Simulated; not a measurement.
H on the 1x1 (111) surface of fcc Pd, one in a 3x3 cell, started at the site 'hollow Pd-Pd-Pd over Pd at depth 2.3 Å'

Calculation: PBE (plane waves to 420 eV, PAW).

Model: 37-atom slab, 6.8 Å thick at the start under the adsorbate (thin: gaps and levels are the slab's own), 4x4x1 mesh, Fermi-Dirac 0.1 eV, dipole correction, 18 atoms held, the rest relaxed; start symmetry kept, larger cells not searched; no spin, no spin-orbit, no U, no dispersion correction. At the end it is bonded to 3 Pd. In PBE this state lies 0.05 eV over the lowest of the starts that converged ('hollow Pd-Pd-Pd over Pd at depth 4.5 Å').

```
Item                                                                                                                      Result
--------------------------------------------------------------------------------------  ----------------------------------------
adsorption energy against ½ H2(g)                                                                                       -587 meV
work function of the top face                                                                                            5.27 eV
change of the work function                                                                                             0.034 eV
change of the step from the bottom to the top vacuum level, against the clean slab                                      0.036 eV
energy released by relaxation                                                                                           0.022 eV
height of the binding atom over the mean of the host atoms within 0.3 Å of the top one                                   0.806 Å
nearest host atoms of the binding atom                                                  Pd at 1.81 Å, Pd at 1.81 Å, Pd at 1.81 Å
largest move of a host atom                                                                                               0.05 Å
```

A negative adsorption energy means that the adsorbate is more stable on the surface than in its reference.
